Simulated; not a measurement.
The reference is MgB2 (space group P6/mmm, No. 191; a = 3.0753 Å, c = 3.5248 Å; relaxed with 0.1 eV smearing). Axes: x lies along a and z along c of the hexagonal cell.

Calculations: PBE (PAW; 420 eV plane waves; scalar-relativistic without spin-orbit coupling).

Base values:

| Quantity | Value |
|---|---|
| Band gap | zero |
| Shortest interatomic distance | 1.776 Å |

Perturbation: a pure shear with ε_xz = ε_zx = 0.0114, atoms relaxed at fixed cell.

Q: What happens to the stress, energy relative to the base, band gap and shortest interatomic distance?

A: The stress (xx, yy, zz, yz, xz, xy; compression positive) is (0.1, 0.0, 0.1, 0.0, -1.6, 0.0) GPa; the energy grows by 1.1 meV/atom; the band gap remains zero; the shortest interatomic distance stays 1.776 Å.

The cells carry an imposed strain or load. Stability against distortions was not tested. All final runs are without spin polarisation.
